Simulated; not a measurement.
Some atoms of an NVE trajectory of W (bcc), cell W54, with the crystal as the starting point, held near 4 GPa [in the run: it stayed crystalline; mean temperature 298 K (target 300 K); density 19.07 g/cm³]; time step 4.0 fs, velocity Verlet. The numbers are results of PBE (plane waves, PAW), not measurements. On the run's last frame a denser k-mesh moved the forces by 0.094 eV/Å rms, the static pressure by -0.30 GPa and the free energy by 2 meV/atom, which is about how far such values are converged.

```
atom  mass (u)                 x y z (Å)                      v (Å/fs)                 F (eV/Å)
----  --------  ------------------------  ----------------------------  -----------------------
W12    183.840   1.54266 4.74235 8.04605   0.001609 0.000411 -0.000976   -0.9737 0.1471 -0.4204
W15    183.840  -0.05383 6.36737 3.24025    0.000567 0.000030 0.002344  -0.3654 -0.1207 -0.0375
W16    183.840   1.54568 7.90138 4.82039  -0.001684 0.001366 -0.000920    -0.8381 0.9203 0.0883
W24    183.840   4.70301 1.59556 7.94780  -0.000490 -0.000042 0.001333    -0.7402 0.6009 0.3732
W32    183.840   4.69034 7.94601 1.60366   0.001922 0.000651 -0.001471    0.4969 -0.0525 0.5702
W36    183.840   4.68692 7.95605 8.00071  -0.000189 0.001101 -0.001439   0.2937 -0.0312 -0.4174
W51    183.840   6.27076 6.26320 3.23794   0.000914 0.004054 -0.001823   -0.3247 2.2164 -0.2181
W54    183.840   7.91830 7.95598 7.97703   -0.000379 0.000916 0.001203   -1.2528 -0.3148 0.3942
```

Give their positions one step later.

x' = x + vΔt + FΔt²/(2m), with 1 eV/(Å·u) = 0.0096485 Å/fs².
```json
[
 {"atom": "W12", "x' y' z' (Å)": "1.54869 4.74405 8.04197"},
 {"atom": "W15", "x' y' z' (Å)": "-0.05171 6.36743 3.24961"},
 {"atom": "W16", "x' y' z' (Å)": "1.53859 7.90723 4.81675"},
 {"atom": "W24", "x' y' z' (Å)": "4.70074 1.59565 7.95329"},
 {"atom": "W32", "x' y' z' (Å)": "4.69823 7.94859 1.59802"},
 {"atom": "W36", "x' y' z' (Å)": "4.68629 7.96044 7.99477"},
 {"atom": "W51", "x' y' z' (Å)": "6.27428 6.28034 3.23055"},
 {"atom": "W54", "x' y' z' (Å)": "7.91626 7.95951 7.98200"}
]
```
